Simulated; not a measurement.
**Response to strain in HgSe**

The parent structure is HgSe in the zinc blende structure (space group F-43m, No. 216; a = 6.063 Å). Axes: x, y, z lie along the cube axes.

Strains are applied to the cell and any free atomic positions relax.

Method: DFT with LDA, PAW potentials and a 420 eV plane-wave cutoff, without spin-orbit coupling.

Candidates:
(a) tensor shear ε_xy = +1.14 %
(b) tensor shear ε_xy = +2.00 %
(c) tensor shear ε_xy = +1.71 %
(d) tensor shear ε_xy = +0.57 %

Notes on the quantities. energy relative to the base: free energy F.

### Question
Order them by energy relative to the base, lowest first.

### Answer
(d) tensor shear ε_xy = +0.57 % (+0.3 meV/atom), (a) tensor shear ε_xy = +1.14 % (+1.1 meV/atom), (c) tensor shear ε_xy = +1.71 % (+2.4 meV/atom), (b) tensor shear ε_xy = +2.00 % (+3.2 meV/atom)

No phonon test of stability was made. All final runs are without spin polarisation.
